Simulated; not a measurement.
MgO: carrier doping

Start from MgO in the rock salt structure (space group Fm-3m, No. 225).

```xyz
2
Lattice="0.0000 2.1269 2.1269 2.1269 0.0000 2.1269 2.1269 2.1269 0.0000" Properties=species:S:1:pos:R:3 pbc="T T T"
O      0.0000     0.0000     0.0000
Mg     2.1269     2.1269     2.1269
```

Carriers are added at fixed cell with a uniform background; the Fermi–Dirac width is that of 300 K. All runs are non-spin-polarised; dense holes in the O 2p bands may favour a magnetic state, which was not tried.

Level of theory: plane-wave PAW DFT at the PBE level (unnamed code 420 eV), scalar-relativistic without spin-orbit coupling.

Candidates:
(a) holes 1.0×10^21 cm⁻³
(b) electrons 2.0×10^22 cm⁻³
(c) electrons 7.0×10^21 cm⁻³
(d) holes 2.0×10^22 cm⁻³
(e) electrons 1.0×10^21 cm⁻³

Base values:

```
Quantity                        Value
----------------------------  -------
Gap between the host's bands  4.46 eV
```

### Question
Order them by gap between the host's bands, lowest first.

### Answer
(b) electrons 2.0×10^22 cm⁻³ (4.05 eV), (c) electrons 7.0×10^21 cm⁻³ (4.30 eV), (e) electrons 1.0×10^21 cm⁻³ (4.44 eV), (a) holes 1.0×10^21 cm⁻³ (4.50 eV), (d) holes 2.0×10^22 cm⁻³ (5.19 eV)

Carriers are added with a uniform compensating background; total energy and stress of such cells depend on the potential's zero and are not compared; many-body gap narrowing is missing at this level. Relaxations started from symmetric cells, and stability against distortions was not tested.
